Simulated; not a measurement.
# Fermi-surface data of As (Cmce)

Given:

```yaml
crystal:
  lattice:
    - [1.85756, -5.29005, 0.00000]
    - [1.85756, 5.29005, 0.00000]
    - [0.00000, 0.00000, 4.08773]
  atoms:
    - { symbol: As, position: [0.11544, 0.88456, 0.04721] }
    - { symbol: As, position: [0.88456, 0.11544, 0.95279] }
    - { symbol: As, position: [0.38456, 0.61544, 0.54721] }
    - { symbol: As, position: [0.61544, 0.38456, 0.45279] }
```

Method: r2SCAN, rigid bands (plane waves, PAW, scalar-relativistic). Condition of this run: functional r2SCAN on the same cell. How the cell was made: cell and atoms relaxed with PBEsol+d3bj.

* **density of states at the Fermi level**: 0.358 states/(eV·cell), both spins
* **bare Sommerfeld coefficient**: 0.21 mJ/(mol of atoms·K²)
* **Drude plasma energy**: 2.6 (x), 2.7 (y), 2.4 (z) eV
* **root-mean-square Fermi velocity**: 7.5e5 m/s
* **resistivity times τ**: 72 (x), 69 (y), 82 (z) ×10⁻²² Ω·m·s

A metal at this level (no band gap), whereas real black arsenic, which has this structure type, is a narrow-gap semiconductor. The PBEsol+d3bj cell is compressed for r2SCAN (pressure 5.6 GPa), which matters for the band overlap. The k-mesh is 12×12×12, too coarse for this small Fermi surface to settle the slight differences between x, y and z. Rigid bands, thermally averaged at 300 K, both spins. Spin-orbit coupling is left out. τ is one relaxation time for all states.

As (Cmce) is not the form stable at room temperature and pressure; it is a metastable, high-pressure, high- or low-temperature or hypothetical form.
